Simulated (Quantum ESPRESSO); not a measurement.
Quantum ESPRESSO run on V2AsC (P1, 8 atoms in the cell): self-consistent single point.

Method: LDA (PZ), GBRV 1.5 ultrasoft (LDA) pseudopotentials (plane waves; Quantum ESPRESSO 7.5).

The change in words: atoms moved at random. Reference geometry:
```yaml
crystal:
  lattice:
    - [3.11431, 0.00000, 0.00000]
    - [-1.55716, 2.69707, 0.00000]
    - [0.00000, 0.00000, 11.25159]
  atoms:
    - { symbol: V, position: [0.66667, 0.33333, 0.59191] }
    - { symbol: V, position: [0.33333, 0.66667, 0.40809] }
    - { symbol: V, position: [0.33333, 0.66667, 0.09191] }
    - { symbol: V, position: [0.66667, 0.33333, 0.90809] }
    - { symbol: As, position: [0.66667, 0.33333, 0.25000] }
    - { symbol: As, position: [0.33333, 0.66667, 0.75000] }
    - { symbol: C, position: [0.00000, 0.00000, 0.50000] }
    - { symbol: C, position: [0.00000, 0.00000, 0.00000] }
```

Reference input (self-consistent single point, DFT, LDA (PZ), plane waves, GBRV 1.5 ultrasoft (LDA) pseudopotentials): ecutwfc = 50 Ry; ecutrho = 400 Ry; occupations = smearing; smearing = fd; degauss = 0.0073499 Ry; potentials = {V: v_lda_v1.4.uspp.F.UPF, As: as_lda_v1.uspp.F.UPF, C: c_lda_v1.2.uspp.F.UPF}; K_POINTS = automatic 9 9 2 0 0 0; conv_thr = 1e-10 Ry; mixing_beta = 0.4. This run's input differs from it in these lines:

```diff
@@ -27,10 +27,10 @@
 ATOMIC_POSITIONS angstrom
-V     1.557155123    0.899023929    6.659928637
-V     0.000000000    1.798047858    4.591661363
-V     0.000000000    1.798047858    1.034133637
-V     1.557155123    0.899023929   10.217456363
-As    1.557155123    0.899023929    2.812897500
-As    0.000000000    1.798047858    8.438692500
-C     0.000000000    0.000000000    5.625795000
-C     0.000000000    0.000000000    0.000000000
+V     1.568400773    0.927787374    6.685120947
+V    -0.008875783    1.833162079    4.608640012
+V    -0.057462134    1.753388084    1.014657135
+V     1.581146087    0.910728394   10.257174476
+As    1.594676207    0.848223750    2.769578878
+As   -0.077591477    1.791516591    8.388532912
+C     0.033866564   -0.000649994    5.661260012
+C     0.037310991    0.027054329   -0.004399372
 K_POINTS automatic
@@ -38,4 +38,4 @@
 CELL_PARAMETERS angstrom
-   3.114310245     0.000000000     0.000000000
-  -1.557155123     2.697071788     0.000000000
+   3.114310000     0.000000000     0.000000000
+  -1.557155000     2.697072000     0.000000000
    0.000000000     0.000000000    11.251590000
```

Output (repeated stretches shortened):

```
     Self-consistent Calculation

     iteration #  1     ecut=    50.00 Ry     beta= 0.40

     negative rho (up, down):  1.844E-03 0.000E+00

     total energy              =    -682.54998206 Ry
     estimated scf accuracy    <       2.16002206 Ry

     iteration #  2     ecut=    50.00 Ry     beta= 0.40

     negative rho (up, down):  1.720E-03 0.000E+00

     total energy              =    -682.13576958 Ry
     estimated scf accuracy    <       7.15769014 Ry

     iteration #  3     ecut=    50.00 Ry     beta= 0.40

     negative rho (up, down):  1.587E-03 0.000E+00

     total energy              =    -681.29680482 Ry
     estimated scf accuracy    <      70.90467191 Ry

   [... 20 blocks of this kind left out ...]

     iteration # 24     ecut=    50.00 Ry     beta= 0.40

     negative rho (up, down):  1.998E-03 0.000E+00

     total energy              =    -683.34835723 Ry
     estimated scf accuracy    <          8.3E-10 Ry

     iteration # 25     ecut=    50.00 Ry     beta= 0.40

     negative rho (up, down):  1.998E-03 0.000E+00
     End of self-consistent calculation

     the Fermi energy is    15.0311 ev

!    total energy              =    -683.34835723 Ry
     estimated scf accuracy    <          5.8E-11 Ry
     smearing contrib. (-TS)   =      -0.01081856 Ry
     internal energy E=F+TS    =    -683.33753867 Ry

     convergence has been achieved in  25 iterations

     negative rho (up, down):  1.998E-03 0.000E+00

     Forces acting on atoms (cartesian axes, Ry/au):

     atom    1 type  1   force =    -0.01221470   -0.01609444   -0.03340450
     atom    2 type  1   force =     0.01807263   -0.01934699    0.01232223
     atom    3 type  1   force =     0.04286975    0.02311516   -0.00261767
     atom    4 type  1   force =    -0.00901884    0.00173544   -0.01728268
     atom    5 type  2   force =    -0.01739125    0.01133063    0.02309158
   [... lines left out ...]
     Total force =     0.107210     Total SCF correction =     0.000014
   [... lines left out ...]

     negative rho (up, down):  1.998E-03 0.000E+00
          total   stress  (Ry/bohr**3)                   (kbar)     P=      -83.99
  -0.00065354   0.00006642   0.00004267          -96.14        9.77        6.28
   0.00006642  -0.00062749   0.00003896            9.77      -92.31        5.73
   0.00004267   0.00003896  -0.00043188            6.28        5.73      -63.53

   JOB DONE.
```

The run converged in 25 iterations. Against the reference run the free energy rises by 24.7 meV/atom, the pressure goes from -9.94 to -8.40 GPa and the largest force goes from 0.455 to 1.284 eV/Å.

The starting cell comes from a database of computed structures (which also holds hypothetical and non-ambient phases and stackings), without a prior relaxation at this level. For this run, on top of that: atoms moved at random. Spin polarisation is off, so a magnetic state, if there is one, cannot be reached. With a pressure of about -8 GPa the cell is away from its equilibrium volume at this level. Forces in this geometry exceed 1 eV/Å.

Cost on one core of a shared machine: roughly 8 min.
